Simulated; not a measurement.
Here is the system:

```xyz
2
Lattice="0.0089 3.0662 3.0662 3.0662 0.0089 3.0662 3.0751 3.0751 0.0000" Properties=species:S:1:pos:R:3 pbc="T T T"
Ga     0.0000     0.0000     0.0024
Sb     1.5375     1.5375     1.5307
```

No spin polarisation.

Level of theory: Kohn–Sham DFT with the r2SCAN functional, run with PAW and 500 eV plane waves, no spin-orbit coupling. Γ-centred 13×13×13 mesh, Fermi–Dirac width 0.05 eV.

**Question.** Predict the pressure and space group.

**Answer.** The pressure (mean of the normal stresses, compression positive) comes out as 0.01 GPa, which is zero in practice (the relaxed, unstrained cell keeps the same small residue, so it is no effect of the shear), and the space group comes out as Imm2 (No. 44).

The cells carry an imposed strain or load. Stability against distortions was not tested. The cell was made from GaSb in the zinc blende structure (space group F-43m, No. 216) by this change: tensor shear ε_xy = +0.29 %.
